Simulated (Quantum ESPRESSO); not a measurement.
A relaxation of the atoms of AlB2 (P6mm, 3 atoms in the cell) with Quantum ESPRESSO.

Computed with PBEsol, SSSP 1.1.2 efficiency (PBE) pseudopotentials (plane waves; Quantum ESPRESSO).

Input:

```fortran
&control
  calculation = 'relax',
  outdir = './out',
  pseudo_dir = './',
  forc_conv_thr = 7.8e-04,
/
&system
  ibrav = 0,
  nat = 3,
  ntyp = 2,
  ecutwfc = 40,
  ecutrho = 320,
  occupations = 'smearing',
  smearing = 'gaussian',
  degauss = 0.0073499,
  input_dft = 'pbesol',
/
&electrons
  conv_thr = 1.0d-10,
/
&ions
/
ATOMIC_SPECIES
Al    26.9815  Al.pbe-n-kjpaw_psl.1.0.0.UPF
B     10.8100  b_pbe_v1.4.uspp.F.UPF
CELL_PARAMETERS angstrom
   1.500484926    -2.598916128     0.000000000
   1.500484926     2.598916128     0.000000000
   0.000000000     0.000000000     3.250220000
ATOMIC_POSITIONS crystal
Al    0.000000000    0.000000000    0.046151000
B     0.333333333    0.666666667    0.500000000
B     0.666666667    0.333333333    0.500000000
K_POINTS automatic
13 13 10  0 0 0
```

Output (repeated stretches shortened):

```
     Self-consistent Calculation

     iteration #  1     ecut=    40.00 Ry     beta= 0.70

     total energy              =     -51.18970753 Ry
     estimated scf accuracy    <       0.28539198 Ry

     iteration #  2     ecut=    40.00 Ry     beta= 0.70

     total energy              =     -51.27334874 Ry
     estimated scf accuracy    <       0.04549517 Ry

     iteration #  3     ecut=    40.00 Ry     beta= 0.70

     total energy              =     -51.28184245 Ry
     estimated scf accuracy    <       0.00029883 Ry

   [... 4 blocks of this kind left out ...]

     iteration #  8     ecut=    40.00 Ry     beta= 0.70

     total energy              =     -51.28207047 Ry
     estimated scf accuracy    <          1.5E-10 Ry

     iteration #  9     ecut=    40.00 Ry     beta= 0.70
     End of self-consistent calculation

     Number of k-points >= 100: set verbosity='high' to print the bands.

     the Fermi energy is    11.8665 ev

!    total energy              =     -51.28207047 Ry
     estimated scf accuracy    <          1.2E-11 Ry
     smearing contrib. (-TS)   =      -0.00025581 Ry
     internal energy E=F+TS    =     -51.28181466 Ry

     convergence has been achieved in   9 iterations

     Forces acting on atoms (cartesian axes, Ry/au):

     atom    1 type  1   force =     0.00000000    0.00000000   -0.04902021
     atom    2 type  2   force =    -0.00000000    0.00000000    0.02451010
     atom    3 type  2   force =     0.00000000    0.00000000    0.02451010

     Total force =     0.060037     Total SCF correction =     0.000001

     BFGS Geometry Optimization
   [... lines left out ...]
     the Fermi energy is    11.8522 ev
!    total energy              =     -51.28894813 Ry
     Total force =     0.000008     Total SCF correction =     0.000000
     bfgs converged in   5 scf cycles and   4 bfgs steps
   [... lines left out ...]

     End of BFGS Geometry Optimization

     Final energy             =     -51.2889481303 Ry

     File ./out/pwscf.bfgs deleted, as requested
Begin final coordinates

ATOMIC_POSITIONS (crystal)
Al               0.0000000000        0.0000000000        0.0153853708
B                0.3333333330        0.6666666670        0.5153828146
B                0.6666666670        0.3333333330        0.5153828146
End final coordinates

   JOB DONE.
```

The run converged.  The full log also holds: “c_bands:  1 eigenvalues not converged”.

Summary of the result:
```
Quantity                                     Value
------------------------------------  ------------
Free energy E − TS                    -697.8217 eV
Fermi level (on the code's own zero)      11.85 eV
Relaxation steps                                 4
```

The starting cell has typed, rounded lattice constants, without a prior relaxation at this level. Its lattice was rescaled by up to half a per cent. For this run, on top of that: one atom moved by 0.15 angstrom. The relaxation keeps the symmetry of its start, so its end need not be a minimum.

Cost on one core of a shared machine: roughly 70 s.
